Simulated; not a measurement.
**ZrSi2, response to strain**

Base system: ZrSi$_{2}$ (space group Cmcm, No. 63; a = 3.7044 Å, b = 14.7922 Å, c = 3.6789 Å). Axes: x, y, z lie along a, b, c of the conventional cell.

Strains are applied to the cell and any free atomic positions relax.

Calculations: plane-wave PAW DFT at the PBE level (unnamed code 420 eV), without spin-orbit coupling.

Candidates:
(a) strain tensor (xx, yy, zz, yz, xz, xy) = (−2.33, +0.22, +0.47, +1.33, +0.25, −1.39) %
(b) isotropic strain −4.82 %
(c) uniaxial strain ε_xx = +0.83 %

Notes on the quantities. energy relative to the base: free energy F.

Problem. Order them by energy relative to the base, lowest first.

Solution. (c) uniaxial strain ε_xx = +0.83 % (+0.8 meV/atom), (a) strain tensor (xx, yy, zz, yz, xz, xy) = (−2.33, +0.22, +0.47, +1.33, +0.25, −1.39) % (+15 meV/atom), (b) isotropic strain −4.82 % (+164 meV/atom)

Without a gap, meshes like the base's 13×13×13 leave anisotropic stresses uncertain by several tenths of a GPa, and small strain energies with them. Stability against distortions was not tested. All final runs are without spin polarisation.
